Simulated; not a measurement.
# Worked example: self-consistent single point of SrVO3 (R-3c, 10 atoms in the cell) in the unnamed code

Level of theory: PBE (plane waves, PAW; the unnamed code).

Input:

Unnamed-code input:
```yaml
# SrVO3
crystal:
  lattice:
    - [2.69716600, 1.55720900, 4.39389100]
    - [-2.69716600, 1.55720900, 4.39389100]
    - [0.00000000, -3.11441900, 4.39389100]
  atoms:
    - { symbol: Sr, position: [0.25000000, 0.25000000, 0.25000000] }
    - { symbol: Sr, position: [0.75000000, 0.75000000, 0.75000000] }
    - { symbol: V, position: [0.00000000, 0.00000000, 0.00000000], spin: 2.0 }
    - { symbol: V, position: [0.50000000, 0.50000000, 0.50000000], spin: 2.0 }
    - { symbol: O, position: [0.77510000, 0.72490000, 0.25000000] }
    - { symbol: O, position: [0.25000000, 0.77510000, 0.72490000] }
    - { symbol: O, position: [0.72490000, 0.25000000, 0.77510000] }
    - { symbol: O, position: [0.22490000, 0.27510000, 0.75000000] }
    - { symbol: O, position: [0.75000000, 0.22490000, 0.27510000] }
    - { symbol: O, position: [0.27510000, 0.75000000, 0.22490000] }
basis:
  ecutwfc: 420.0
kpoints:
  mp_grid: { grid: [6, 6, 6] }
hamiltonian:
  xc: pbe
  pseudopotentials: { kind: paw }
magnetization:
  spin_polarized: true
scf:
  occupations: { method: gaussian, width: 0.1 }
output:
  forces: true
  eigenvalues: true
  stress: true
```

Log, with long lists cut:

```
WARN dft: RAYON_NUM_THREADS=1 ignored (pool sized by the plan → 1); use --threads N
Pseudopotentials: kind: paw
Pseudopotential: Sr, paw, valence charge 10
Pseudopotential: V, paw, valence charge 13
Pseudopotential: O, paw, valence charge 6
Crystal: 10 atoms, lattice volume = 110.727 Å³
Basis set: ecut = 420 eV, 2109 PW (Γ), exchange–correlation on 72×72×72 points (8 copies of the dense FFT grid, shifted against one another)
Bands: 53, of which v1, the nominal top of the filled ones, is band 41 counted from 1 (40 counted from 0)
Symmetry: 12 space group operations
Space group: R-3c (ITA 167), of the structure as read, at distance tolerance 4.8e-5 Å
Magnetic group: BNS 167.103 (UNI 1333), of the structure as read, at distance tolerance 4.8e-5 Å
k-points: 32 of 216
Initial density: superposition of atomic densities (chi_scale 0.1, normalization cell, long waves kept (reshape's long-wave potential 0.00 eV rms))
Starting moments: Σ|m| = 4 μB on 2 of 10 sites
Initial wavefunctions: pseudopotential atomic-orbital guess
Eigensolver: davidson
Functional: x = pbe(κ = 0.804, μ = 0.2195149727645171), c = pbe(β = 0.06672455060314922)
SCF iter   1: F=—  HF=-16332.797695 eV  |F-HF|=—  |Δ(HF+E_count)|=         —  Δρ=7.08e-2 (↑7.08e-2 ↓4.62e-2)  dr2=3.52e0  dr2_m=2.89e0  M=0.935 μB ∫|m|=1.102 μB  β_m=0.30  ethr=3.10e-3  ⟨swp⟩=8.8  Hψ=15248  notcnv=0  defer=6
Mixer restart at iter 1: flushing history
all-band conjugate gradients solve this SCF's bands
preconditioner: auto → Kerker (q_TF=auto, 2.595 Å⁻¹)
spin=Collinear: Kerker preconditioning applied to the charge; magnetization (m = ρ↑ − ρ↓) channel mixes plain (no charge-response kernel on spin).
SCF iter   2: F=—  HF=-16331.048559 eV  |F-HF|=—  |Δ(HF+E_count)|=    1.75e0  Δρ=4.70e-2 (↑4.70e-2 ↓3.71e-2)  dr2=1.75e0  dr2_m=1.45e0  M=0.906 μB ∫|m|=1.059 μB  β_m=0.62  ethr=3.10e-3  ⟨swp⟩=2.0  Hψ=4368  notcnv=0  defer=276
SCF iter   3: F=—  HF=-16330.322218 eV  |F-HF|=—  |Δ(HF+E_count)|=   7.26e-1  Δρ=1.35e-2 (↑9.73e-3 ↓1.35e-2)  dr2=1.60e-1  dr2_m=1.09e-1  M=0.518 μB ∫|m|=0.612 μB  β_m=0.77  ethr=2.13e-3  ⟨swp⟩=2.1  Hψ=5984  notcnv=0  defer=303
SCF iter   4: F=—  HF=-16330.361380 eV  |F-HF|=—  |Δ(HF+E_count)|=   3.92e-2  Δρ=3.15e-3 (↑2.38e-3 ↓3.15e-3)  dr2=2.68e-2  dr2_m=1.90e-3  M=0.356 μB ∫|m|=0.388 μB  β_m=0.89  ethr=1.95e-4  ⟨swp⟩=2.1  Hψ=6344  notcnv=0  defer=311
SCF iter   5: F=—  HF=-16330.362700 eV  |F-HF|=—  |Δ(HF+E_count)|=   1.32e-3  Δρ=2.37e-3 (↑2.37e-3 ↓1.45e-3)  dr2=9.94e-3  dr2_m=9.09e-4  M=0.286 μB ∫|m|=0.303 μB  β_m=0.87  ethr=3.27e-5  ⟨swp⟩=2.0  Hψ=5165  notcnv=0  defer=311
SCF iter   6: F=—  HF=-16330.365362 eV  |F-HF|=—  |Δ(HF+E_count)|=   2.66e-3  Δρ=1.40e-3 (↑1.40e-3 ↓6.09e-4)  dr2=1.18e-3  dr2_m=8.76e-4  M=0.265 μB ∫|m|=0.280 μB  β_m=0.93  ethr=1.21e-5  ⟨swp⟩=2.0  Hψ=4880  notcnv=0  defer=311
SCF iter   7: F=—  HF=-16330.365806 eV  |F-HF|=—  |Δ(HF+E_count)|=   4.43e-4  Δρ=6.47e-4 (↑6.47e-4 ↓6.25e-4)  dr2=3.91e-5  dr2_m=4.02e-4  M=0.223 μB ∫|m|=0.235 μB  β_m=0.97  ethr=1.44e-6  ⟨swp⟩=2.0  Hψ=5901  notcnv=0  defer=311
   [... 2 lines left out ...]
SCF iter  10: F=—  HF=-16330.366362 eV  |F-HF|=—  |Δ(HF+E_count)|=   3.97e-4  Δρ=1.57e-4 (↑1.57e-4 ↓6.82e-5)  dr2=1.93e-5  dr2_m=1.08e-5  M=0.051 μB ∫|m|=0.053 μB  β_m=1.00  ethr=1.04e-8  ⟨swp⟩=3.0  Hψ=7021  notcnv=0  defer=311
SCF iter  11: F=—  HF=-16330.366373 eV  |F-HF|=—  |Δ(HF+E_count)|=   1.07e-5  Δρ=4.49e-5 (↑2.89e-5 ↓4.49e-5)  dr2=1.20e-6  dr2_m=1.17e-6  M=0.018 μB ∫|m|=0.019 μB  β_m=1.00  ethr=1.04e-8  ⟨swp⟩=2.4  Hψ=6171  notcnv=0  defer=311
SCF iter  12: F=—  HF=-16330.366374 eV  |F-HF|=—  |Δ(HF+E_count)|=   1.58e-6  Δρ=1.35e-5 (↑1.35e-5 ↓9.38e-6)  dr2=6.47e-7  dr2_m=8.50e-9  M=0.003 μB ∫|m|=0.003 μB  β_m=1.00  ethr=1.47e-9  ⟨swp⟩=2.6  Hψ=6244  notcnv=0  defer=311
SCF iter  13: F=—  HF=-16330.366374 eV  |F-HF|=—  |Δ(HF+E_count)|=   2.18e-8  Δρ=3.08e-6 (↑3.08e-6 ↓1.63e-6)  dr2=1.04e-8  dr2_m=4.39e-9  M=0.001 μB ∫|m|=0.001 μB  β_m=1.00  ethr=7.89e-10  ⟨swp⟩=2.4  Hψ=5442  notcnv=0  defer=311
SCF iter  14: F=—  HF=-16330.366374 eV  |F-HF|=—  |Δ(HF+E_count)|=   4.20e-9  Δρ=8.24e-7 (↑5.87e-7 ↓8.24e-7)  dr2=1.37e-9  dr2_m=2.59e-11  M=0.000 μB ∫|m|=0.000 μB  β_m=0.96  ethr=1.27e-11  ⟨swp⟩=2.4  Hψ=6173  notcnv=0  defer=311
SCF iter  15: F=-16330.366374 eV  HF=-16330.366374 eV  |F-HF|=1.75e-10  |Δ(HF+E_count)|=  1.02e-10  Δρ=2.64e-7 (↑2.34e-7 ↓2.64e-7)  dr2=2.57e-10  dr2_m=1.85e-12  M=0.000 μB ∫|m|=0.000 μB  ethr=1.67e-12  ⟨swp⟩=10.0  Hψ=13997  notcnv=0
SCF 1 converged in 15 iterations: F = -16330.366374 eV  dr2 = 2.57e-10
WARN: the starting moments were not kept: the SCF closed with an absolute magnetisation of 5.9e-5 μB, where they sum to 4 μB in size (2 sites) …
SCF converged after 15 iterations
Magnetization: 0.0001 μB (41.0000 up, 41.0000 down)
Absolute magnetization: 0.0001 μB (∫|ρ↑−ρ↓|, with the PAW one-centre terms)
Spin contamination: 0.0000 ħ² per cell (⟨S²⟩ above its minimum at these occupations)
Per-site moments (μB) at R_I (Å): [(3.932914458593323e-8, 1.0567293480251971), (3.932914467435163e-8, 1.0567293480251971), (2.1671993445692585e-5, 0.7880667696162618), (2.1671993445629715e-5, 0.7880667696162618), (-8.584752108625868e-8, [...]
Free energy (F): -16330.366374 eV
Harris-Foulkes:  -16330.366374 eV  (|F-HF|=1.75e-10)
Internal energy: -16330.346604 eV  (E = F + TS)
E sigma→0 (E₀):  -16330.356489 eV
Entropy (-TS):   -0.019770 eV (-1.977 meV/atom)
Fermi energy:    12.960109 eV
--- Per-component energies (eV) ---
  E_band       = -413.555143
  E_kinetic    = 2227.611120
  E_local      = -5198.297971  (includes V_loc(G=0)·N_el)
  E_nonlocal   = 591.288974
  E_hartree    = 1938.508610
  E_xc         = -1058.177493
  E_vxc        = -1230.596623  (∫ρ·V_xc dr)
  E_paw        = -8557.040160  (= ΣΔE_a)
  E_vpaw       = -680.593099  (= ΣTr[D̂ρ^β])
  E_aug_tail   = 0.015327  (compensation charges beyond the density's cutoff)
  E_ewald      = -6274.255010
  E_smearing   = -0.019770  (= −TS)
  E_closure    = -0.000000  (closes the sum)
  Σ components = -16330.366374   (vs F -16330.366374, Δ=0.00e0)
--- Forces (eV/Å), atoms counted from 1 ---
  atom   1  Sr    -0.00000000    -0.00000000     0.00000000
  atom   2  Sr     0.00000000    -0.00000000     0.00000000
  atom   3  V      0.00000000     0.00000000    -0.00000000
  atom   4  V     -0.00000000     0.00000000     0.00000000
  atom   5  O     -0.15671519     0.00000000     0.00000000
  atom   6  O      0.07835760    -0.13571934    -0.00000001
  atom   7  O      0.07835760     0.13571934     0.00000001
  atom   8  O      0.15671519     0.00000000     0.00000000
  atom   9  O     -0.07835760     0.13571934     0.00000001
  atom  10  O     -0.07835760    -0.13571934    -0.00000001
  max |Σ_I F_I| component: 4.16e-17 eV/Å
--- Stress (GPa, compression-positive) ---
        7.189812       0.000000       0.000000
        0.000000       7.189812       0.000000
        0.000000       0.000000       6.841678
  P = ⅓ Tr σ = 7.0738 GPa (70.738 kbar)
  The stress holds the Pulay correction. Without it, at fixed plane waves, as pw.x and ABINIT print it: P = 6.3971 GPa
--- Band table (eV; the first three rows and the last of 64) ---
  k-point 0 ↑: bands = ["-52.9150", "-52.9132", "-26.7941", "-26.7941", "-26.7883", "-26.7609", "-26.7609", "-26.7554", "-21.4914", "-21.4008", "-6.9991", "-5.8741", "-5.8741", "-5.6297", "-5.6297", "-5.5793", "-3.8705", "-3.8040", "-3.8040", [...]
  k-point 1 ↑: bands = ["-52.9149", "-52.9133", "-26.7920", "-26.7919", "-26.7862", "-26.7634", "-26.7631", "-26.7577", "-21.4840", "-21.4062", "-6.9950", "-5.9232", "-5.8875", "-5.8305", "-5.6658", "-5.6349", "-3.7885", "-3.7413", "-3.5875", [...]
  k-point 2 ↑: bands = ["-52.9146", "-52.9136", "-26.7863", "-26.7859", "-26.7802", "-26.7699", "-26.7693", "-26.7638", "-21.4652", "-21.4210", "-6.9275", "-6.3328", "-5.9063", "-5.8908", "-5.7417", "-5.7345", "-3.6325", "-3.6072", "-3.4157", [...]
  k-point 31 ↓: bands = ["-52.9141", "-52.9141", "-26.7775", "-26.7775", "-26.7775", "-26.7775", "-26.7727", "-26.7727", "-21.4421", "-21.4421", "-6.6828", "-6.6828", "-5.8704", "-5.8704", "-5.8704", "-5.8704", "-3.4391", "-3.4391", "-3.4391", [...]
```

The run converged in 15 iterations.

The starting cell was generated: these elements placed on a structure prototype, without a prior relaxation; it need not be a known phase or ordering of this composition. The starting moments vanished: the run ended non-magnetic, which need not be the lowest state. The program warned that a starting moment was not kept. With a pressure of about 7 GPa the cell is away from its equilibrium volume at this level. The unnamed code's pressure includes its estimate of the finite-basis (Pulay) stress. Without the estimate this run gives 6.40 GPa.

Cost on one core of a shared machine: roughly 50 s.
